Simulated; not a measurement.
Take BaZrO3 in the cubic perovskite structure (space group Pm-3m, No. 221; a = 4.227 Å) as the base. Axes: x, y, z lie along the cube axes.

Calculations: PBE, PAW, 420 eV (scalar-relativistic without spin-orbit coupling).

For the base:

```
Quantity                        Result
-----------------------------  -------
Shortest interatomic distance  2.114 Å
```

One thing is altered: tensile biaxial strain of 3.00 % in the plane normal to [001], as in epitaxy on a mismatched substrate; the out-of-plane cell vector and the atoms relax.

Question: What does the calculation give for the shortest interatomic distance after the change?

Answer: The shortest interatomic distance falls by 0.0311 Å (2.114 Å → 2.082 Å).

Question: How does this affect the out-of-plane strain?

Answer: The out-of-plane strain is -1.47 %.

Stability against distortions was not tested.
